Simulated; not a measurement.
Consider NbAs (space group I4_1md, No. 109; a = 3.4581 Å, c = 11.7643 Å).

The other end (x = 1) is TaAs (space group I4_1md, No. 109): 17.34 Å³/atom, gap zero.

The values are results of DFT with r2SCAN, PAW potentials and a 500 eV plane-wave cutoff, no spin-orbit coupling, not measurements.

The change: Ta replaces 50.0 % of the Nb, ordered in a cell of 8 atoms (starting symmetry Pmm2) and fully relaxed.

Tabulated Pauling electronegativity and covalent radius: Nb 1.60, 1.64 Å; Ta 1.50, 1.70 Å.

Starting cell:

```yaml
crystal:
  lattice:
    - [-3.45015, 0.00000, 0.00000]
    - [0.00000, -3.45015, 0.00000]
    - [0.00000, 0.00000, 11.73739]
  atoms:
    - { symbol: Nb, position: [0.00000, 0.00000, 0.99911] }
    - { symbol: Ta, position: [0.50000, 0.50000, 0.49911] }
    - { symbol: Nb, position: [0.00000, 0.50000, 0.24911] }
    - { symbol: Ta, position: [0.50000, 0.00000, 0.74911] }
    - { symbol: As, position: [0.00000, 0.00000, 0.41689] }
    - { symbol: As, position: [0.50000, 0.50000, 0.91689] }
    - { symbol: As, position: [0.50000, 0.00000, 0.16689] }
    - { symbol: As, position: [0.00000, 0.50000, 0.66689] }
```

Problem. Predict the new mean first-shell distances and deviation of the volume from the linear.

Solution. The mean first-shell distances is Nb–As 2.624 Å, Ta–As 2.620 Å; the deviation of the volume from the linear (Vegard-type) interpolation is 0.0 %.

These are small ordered cells, not random alloys; other orderings at the same x differ. With Ta present, leaving out spin-orbit coupling can change the band edges. No phonon test of stability was made. All final runs are without spin polarisation. NbAs and TaAs are known semimetals (Weyl semimetals once spin-orbit coupling is included), so the lack of a gap is expected.
